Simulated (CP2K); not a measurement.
Worked example: self-consistent single point of TaOs₃ (Pm-3m, 4 atoms in the cell) in CP2K.

Computed with LDA (Pade form), GPW, DZVP-MOLOPT-SR-GTH basis, GTH-PADE potentials (GTH_POTENTIALS) in CP2K.

```
TaOs3
1.0
    3.91497     0.00000     0.00000
    0.00000     3.91497     0.00000
    0.00000     0.00000     3.91497
Ta Os
1 3
Cartesian
  0.00000   0.00000   0.00000
  0.00000   1.95748   1.95748
  1.95748   0.00000   1.95748
  1.95748   1.95748   0.00000
```

Reference input (self-consistent single point, DFT PBEsol, GPW, DZVP-MOLOPT-SR-GTH basis, GTH-PBE potentials (GTH_POTENTIALS)): CUTOFF = 500 Ry; REL_CUTOFF = 40 Ry; SMEAR/METHOD = FERMI_DIRAC; ELECTRONIC_TEMPERATURE = 1160.45 K; KPOINTS/SCHEME = MONKHORST-PACK 7 7 7; XC_FUNCTIONAL = PBE:PBESOL; Ta/BASIS_SET = DZVP-MOLOPT-SR-GTH-q13; Ta/POTENTIAL = GTH-PBE-q13; Os/BASIS_SET = DZVP-MOLOPT-SR-GTH-q16; Os/POTENTIAL = GTH-PBE-q16; METHOD = GPW; EPS_DEFAULT = 1e-10. This run's input differs from it in these lines:

```diff
@@ -42,6 +42,3 @@
     &XC
-      &XC_FUNCTIONAL
-        &PBE
-          PARAMETRIZATION PBESOL
-        &END PBE
+      &XC_FUNCTIONAL PADE
       &END XC_FUNCTIONAL
@@ -79,3 +76,3 @@
       BASIS_SET DZVP-MOLOPT-SR-GTH-q13
-      POTENTIAL GTH-PBE-q13
+      POTENTIAL GTH-PADE-q13
     &END KIND
@@ -83,3 +80,3 @@
       BASIS_SET DZVP-MOLOPT-SR-GTH-q16
-      POTENTIAL GTH-PBE-q16
+      POTENTIAL GTH-PADE-q16
     &END KIND
```

Output (repeated stretches shortened):

```
 SCF WAVEFUNCTION OPTIMIZATION

  Step     Update method      Time    Convergence         Total energy    Change
     1 NoMix/Diag. 0.30E+00      -     1.67771034      -335.4471094743 -3.35E+02
     2 Broy./Diag. 0.30E+00      -     0.02413936      -333.7171238403  1.73E+00
     3 Broy./Diag. 0.30E+00      -     0.04571640      -333.8709304541 -1.54E-01
     4 Broy./Diag. 0.30E+00      -     0.01252385      -333.7482563919  1.23E-01
     5 Broy./Diag. 0.30E+00      -     0.00762737      -333.8515849628 -1.03E-01
     6 Broy./Diag. 0.30E+00      -     0.00023135      -333.8865823635 -3.50E-02
   [... 3 lines left out ...]
    10 Broy./Diag. 0.30E+00      -     0.00002101      -333.8876674438  2.44E-04
    11 Broy./Diag. 0.30E+00      -     0.00000362      -333.8876205035  4.69E-05
    12 Broy./Diag. 0.30E+00      -     0.00000045      -333.8876310410 -1.05E-05
    13 Broy./Diag. 0.30E+00      -     0.00000002      -333.8876324052 -1.36E-06
  *** SCF run converged in    13 steps ***

  Overlap energy of the core charge distribution:               0.00000000295146
  Self energy of the core charge distribution:               -503.31234386844250
  Core Hamiltonian energy:                                    112.68612084677213
  Hartree energy:                                              92.11207827668909
  Exchange-correlation energy:                                -35.36895199918605
  Electronic entropic energy:                                  -0.00453566412850
  Fermi energy:                                                 0.61372156813445

  Total energy:                                              -333.88763240523491
  Total energy (extrapolated to T->0):                       -333.88536457317065

                     Mulliken Population Analysis

   [... lines left out ...]

 STRESS| Analytical stress tensor [bar]
 STRESS|                        x                   y                   z
 STRESS|      x       -3.24944720635E+05   6.52522314881E-04   6.52534944737E-04
 STRESS|      y        6.52522314881E-04  -3.24944614122E+05   6.52523468788E-04
 STRESS|      z        6.52534944737E-04   6.52523468788E-04  -3.24945103877E+05
 STRESS| 1/3 Trace                                            -3.24944812878E+05
```

The run converged in 13 iterations. Against the reference run the pressure goes from -7.99 to -32.49 GPa. This is not the effect of the functional alone: the potentials change too, while the basis stays one that was optimised with PBE potentials. The shift is much larger than LDA and PBEsol usually differ by, so it shouldn't be read as LDA's own error or as a guide to its equilibrium volume.

The starting cell comes from a database of computed structures (which also holds hypothetical and non-ambient phases and stackings), without a prior relaxation at this level. Spin polarisation is off. Values carry the incompleteness of an atom-centred basis. With a pressure of about -32 GPa the cell is away from its equilibrium volume at this level.

Cost on one core of a shared machine: roughly 60 s.
